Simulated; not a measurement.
The reference is AlN in the zinc blende structure (space group F-43m, No. 216; a = 4.403 Å). Axes: x, y, z lie along the cube axes.

Method: DFT with PBE, PAW potentials and a 420 eV plane-wave cutoff, no SOC.

Strains are applied to the cell and any free atomic positions relax; under biaxial strain the out-of-plane vector relaxes too.

One change was made to it. Results:

```json
[
 {"quantity": "pressure (mean of the normal stresses, compression positive)", "base": "0.0 kbar", "after": "-17.4 kbar"},
 {"quantity": "energy relative to the base (free energy F)", "base": "0 meV/atom", "after": "+1.7 meV/atom"}
]
```

### Question
Name the change that was made.
A) biaxial strain −1.00 %, plane normal [001], relaxed out of plane
B) biaxial strain −2.00 %, plane normal [001], relaxed out of plane
C) biaxial strain −0.50 %, plane normal [001], relaxed out of plane
D) biaxial strain +2.00 %, plane normal [001], relaxed out of plane
E) biaxial strain +1.00 %, plane normal [001], relaxed out of plane

### Answer
E, biaxial strain +1.00 %, plane normal [001], relaxed out of plane. For comparison, the pressure in the other runs: biaxial strain −0.50 %, plane normal [001], relaxed out of plane gives 9.3 kbar; biaxial strain +2.00 %, plane normal [001], relaxed out of plane gives -33.3 kbar; biaxial strain −1.00 %, plane normal [001], relaxed out of plane gives 19.0 kbar; biaxial strain −2.00 %, plane normal [001], relaxed out of plane gives 39.8 kbar.

Stability against distortions was not tested. This is not the structure that AlN has at room temperature and ambient pressure.
